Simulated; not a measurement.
Generalised stacking-fault line: AlSb (zinc blende), {110} plane, cut in the gap of 2.20 Å between AlSb and AlSb layers, slip along 1/2<110>

All values below come from PBE (plane waves to 420 eV, PAW).

One fault in a tilted periodic cell of 8 layers (17.607 Å high, held); atoms relax along the normal alone, which with the held height raises the peaks somewhat. Slip vector 4.402 Å long. k-points: Γ-centred 4×6×2 mesh; occupations: Fermi-Dirac, 0.050 eV; spin polarisation not allowed. Scalar-relativistic, no spin-orbit coupling.

(fraction of slip, γ (mJ/m²)): (0.000, 0); (0.083, 41); (0.167, 167); (0.250, 378); (0.333, 661); (0.417, 953); (0.500, 1109); (0.583, 952); (0.667, 659); (0.750, 376); (0.833, 165); (0.917, 40)

```
Item                                                                                                 Value
--------------------------------------------------------------------------  ------------------------------
highest fault energy on the line                                            1110 mJ/m² at 0.50 of the slip
inner minima (faults that can rest on this line)                               none on the points computed
steepest rise (ideal shear stress of rigid slip, from neighbouring points)                         8.0 GPa
pressure of the held cell at the peak                                                            -0.80 GPa
```
